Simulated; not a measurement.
**Step by step: energy of the reaction between neutral defects in AlN (wurtzite, P6₃mc)**

Subject: the energy of the reaction between neutral defects in AlN (wurtzite, P6₃mc). Reaction: cell B + 1/2 N2 (gas) → cell A. The sign is products less reactants.

A: a supercell of 72 sites of AlN (wurtzite, P6₃mc) with Cr off the lattice sites (6 N at 2.14–2.32 Å and 6 Al at 2.23–2.41 Å); spin state with PBE: no moments.

B: a supercell of 72 sites of AlN (wurtzite, P6₃mc) with one empty Al site amid 4 N; one empty N site amid 4 Al; Al off the lattice sites (4 N at 1.87–1.89 Å and 1 Cr at 2.22 Å); Cr off the lattice sites (4 Al at 2.22–2.34 Å and 3 N at 2.55 Å); the closest two of these centres are 0.8 Å apart, the farthest 3.0 Å; an odd number of electrons; spin state with PBE: net moment 3.0 μB a cell.

Method: PAW, neutral cells at 0 K with nuclei at rest, on structures from PBE. The program runs with its default PAW set. Larger cells are relaxed from a start prepared with the learned potential CHGNet, on a coarser mesh till forces fall under 0.03 eV/Å, which some starts already meet. A dispersion term (D3(BJ), or D4 for r2SCAN) was computed beside these levels and is taken off wherever the name lacks it. No Hubbard U is applied. No search over spin orders was made beyond those shown. Cell A has symmetry P3m1 within 0.02 Å and got no random move, so less symmetric positions, which may lie lower, weren't tried. Cell B has symmetry P3m1 within 0.02 Å and got no random move, so less symmetric positions, which may lie lower, weren't tried.

Total energies of the cells in eV, at zero smearing width. They compare only within one column; the weights balance every element.

```csv
cell,atoms,weight,PBE
A: AlN:Cr_i,73,+1,-36643.09437
B: AlN:Al_i + Cr_i + V_Al + V_N,72,−1,-36255.80264
N2 (gas),2,−1/2,-768.02626
```

PBE: (-36643.09437) − (-36255.80264) − 1/2 × (-768.02626) = -3.279 eV.

What follows from the PBE value: Per mole of the reaction as written, -3.279 eV × 96.485 = -316.4 kJ.
